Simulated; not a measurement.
Consider a (001) superlattice of 1 double layers of HgSe and 9 of HgTe (both in the zinc blende type), in-plane lattice that of HgTe; the cell holds Hg10Se1Te9.

Computed with PBE (plane waves to 420 eV, PAW). Spin–orbit coupling is left out; with elements this heavy it can move edges by tenths of an eV. Its k-point mesh 7×7×1, Fermi–Dirac width 0.01 eV.

Q: Predict its period and gap.

A: 
| Property | Value |
|---|---|
| period | 32.76 Å |
| in-plane lattice vector | 4.705 Å |
| strain of bulk HgSe held on this lattice, in plane and along the normal | +6.28 %, then -9.41 % |
| PBE gap of the superlattice over the mesh and listed points off it | under 0.05 eV |
